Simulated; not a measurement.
Cell and atoms of amorphous Si₃₀N₄₀Mo:

```xyz
71
Lattice="9.5691 0.0938 0.0026 0.0938 9.3053 0.4395 0.0026 0.4395 9.3982" Properties=species:S:1:pos:R:3 pbc="T T T"
Si     6.6769     6.8359     6.2143
Si     1.8877     5.5013     9.3280
Si     1.0288     7.9467     3.2180
Si     6.5392     4.6952     1.1581
Si     6.5239     8.7372     3.8840
Si     3.3685     2.6090     3.9642
Si     5.5685     3.8611     6.1819
Si     2.5605     0.7604     2.0328
Si     1.1017     1.0087     3.9178
Si     4.0594     7.7058     3.9863
Si     3.7806     0.6941     8.9434
Si     5.2050     4.8052     3.9019
Si     7.1835     8.4894     8.0621
Si     2.4942     5.3612     2.8572
Si     8.6267     6.0289     8.8767
Si     9.0616     8.1974     5.8333
Si     1.0514     2.1933     8.9742
Si     2.3251     6.6319     6.6355
Si     3.9421     6.7962     9.5959
Si     5.5268     1.9838     1.8785
Si     8.0767     0.2339     0.9791
Si     5.8345     7.5874     1.1771
Si     5.6068     3.0229     8.4975
Si     4.4274     8.8009     6.3785
Si     0.2452     5.1769     6.4986
Si     2.4754     1.7257     6.5675
Si     2.8267     3.8142     7.4119
Si     0.5551     3.7148     4.3505
Si     8.1133     3.2583     8.3778
Si     9.3993     6.5587     1.6413
N      4.5565     4.0057     7.5801
N      9.2982     8.3010     2.0167
N      3.6535     0.6279     7.1800
N      5.0523     9.0462     4.7556
N      8.9706     4.6041     5.2161
N      2.7222     8.4154     3.0241
N      2.0600     3.7818     3.5093
N      1.8770     3.7946     8.9184
N      6.9146     0.8110     2.2905
N      2.9540     6.4084     8.2377
N      5.8423     3.8405     2.4818
N      0.5595     6.9024     6.5057
N      8.9285     1.6051     0.1091
N      9.0173     4.6436     7.9615
N      6.8046     3.8165     9.4383
N      0.8489     1.7439     7.2531
N      6.0664     5.3635     5.4466
N      8.3609     9.3924     7.0350
N      5.5790     5.9666     0.5403
N      3.3314     7.6287     5.7229
N      7.1377     8.9548     9.7396
N      7.7031     6.8574     7.7052
N      4.6464     3.3798     4.8026
N      3.8845     5.9219     3.6969
N      4.2831     8.0248     0.5217
N      5.7576     7.5982     2.8702
N      7.5896     7.7670     4.9995
N      0.5299     8.7811     4.6413
N      4.9877     1.4362     0.1605
N      0.9570     6.2264     2.9860
N      9.4859     2.2237     4.4817
N      2.4934     1.4559     4.8862
N      2.9409     5.3512     1.2295
N      5.7544     8.0758     7.1621
N      1.9994     4.9061     6.3475
N      2.2531     0.7384     0.3059
N      3.9107     1.7851     2.5428
N      0.5442     6.5558     9.4967
N      8.0637     5.5154     1.1892
N      6.7564     2.7631     7.0540
Mo     8.7142     1.9002     6.3082
```

These are PBE, spin-unpolarised, scalar-relativistic without spin-orbit coupling (plane waves to 420 eV, PAW) values and carry that method's errors. The usual formal charges leave 6 electrons over, so the level spacing at the Fermi energy parts defect or band states and needn't be the band gap.

It comes from a melt-quench run on a machine-learned potential (CHGNet), relaxed afterwards by DFT. N atoms were pushed apart under 1.9 Å during the dynamics, to hinder bonds among them. The hot cell started wider than the set density and was brought back towards it in steps. It is the lowest in DFT energy of 2 quenches. It is a model cell: composition and starting density were chosen by hand, and all elements were melted together. No dispersion term was used. Its density started from a set value of 3.09 and ended at 2.98 g/cm³. The quench (nominally 380 K/ps over its main leg) was far faster than any real one, so the model tends to hold more defects than a real film. One small periodic cell is one sample of the glass; other quenches scatter about these values. Volume and shape were free in the relaxation. On a 2×2×2 Γ-centred mesh force components of up to 0.13 eV/Å stay, since the relaxation ran on the zone centre alone.

Cut-offs for bonds: Si-Si 2.60 Å, Si-N 2.14 Å, Si-Mo 2.74 Å, N-N 1.70 Å, N-Mo 2.48 Å, Mo-Mo 3.04 Å. Two cations that share two anions don't count as bonded, nor two that share one unless they lie closer than Si-Si 2.38 Å, Si-Mo 2.66 Å, Mo-Mo 2.95 Å. Bond angles, and the coordination of single atoms, count bonds and close contacts to cations along with those to anions.

Question: Give the coordination numbers, mean bond lengths and angles.

Answer: 
```json
{
 "Mean coordination of Si by anions": "3.87 (5 with 3, 24 with 4, 1 with 5); 5 close contacts or bonds to cations besides",
 "Mean coordination of N": "3.00 (1 with 2, 38 with 3, 1 with 4)",
 "Mean coordination of Mo by anions": "4.00 (1 with 4); 1 close contacts or bonds to cations besides",
 "Mean Si-N bond": "1.765 Å (spread 0.061 Å, 116 counted)",
 "Mean Si-Si bond": "2.338 Å (spread 0.058 Å, 2 counted)",
 "Mean N-Mo bond": "2.029 Å (spread 0.143 Å, 4 counted)",
 "Bond angle at Si": "mean 109.0°, spread 13.6°",
 "Bond angle at N": "mean 116.6°, spread 17.8°",
 "Bond angle at Mo": "mean 102.8°, spread 24.8°"
}
```

Question: Which atoms depart from the most common coordination of their element?

Answer: Si10 has 5 (N36 1.79 Å, N54 1.82 Å, N34 1.84 Å, N50 1.88 Å, N56 2.03 Å); Si28 has 3 (N35 1.65 Å, N61 1.71 Å, N37 1.73 Å); Si29 has 5 (N44 1.71 Å, N45 1.77 Å, N43 1.85 Å, N70 1.96 Å, Mo71 2.55 Å); N35 has 2 (Si28 1.65 Å, Si25 1.68 Å); N70 has 4 (Si7 1.84 Å, Si23 1.86 Å, Si29 1.96 Å, Mo71 2.27 Å).
